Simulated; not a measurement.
CO on several surfaces, at the site that PBE finds strongest, against CO(g): adsorption energy (eV) by functional, in the program (plane waves, PAW). All structures are PBE's; the other columns are single points with references at the same level. No spin-orbit coupling, Hubbard U or dispersion. The rows are a random draw from the class, without slabs that broke up, higher cuts of a face and adsorbates that left their site.

```tsv
system	PBE (eV)	r2SCAN (eV)
fcc Pt (111), hollow Pt-Pt-Pt over Pt at depth 4.6 Å, 27 Å² an adsorbate	-1.67	-1.81
fcc Pd (111), hollow Pd-Pd-Pd over Pd at depth 4.5 Å, 27 Å² an adsorbate	-1.99	-2.18
hcp Ru (0001), top Ru, 26 Å² an adsorbate	-1.90	?
fcc Cu (111), hollow Cu-Cu-Cu over Cu at depth 4.1 Å, 23 Å² an adsorbate	-0.75	-0.87
bcc Mo (110), hollow Mo-Mo-Mo, 28 Å² an adsorbate	-1.79	-1.89
fcc Cu (100), bridge Cu-Cu, 26 Å² an adsorbate	-0.86	-0.97
```

Task: Fit a straight line y = a·x + b by least squares to the 5 complete rows (x: PBE (eV); y: r2SCAN (eV)).

Result: the means are x̄ = -1.4120 and ȳ = -1.5440; Σ(x − x̄)² = 1.2865 and Σ(x − x̄)(y − ȳ) = 1.3301, so a = 1.034 and b = ȳ − a·x̄ = -0.084. The largest residual is 0.045.

Task: What does the line predict for the withheld row, hcp Ru (0001), top Ru, 26 Å² an adsorbate, and what did the calculation give?

Result: the line gives -2.05; the calculation gave -2.03, a miss of 0.02, of the size of the fitted rows' scatter and rounding.

The program is a quantum-chemistry and plane-wave code.
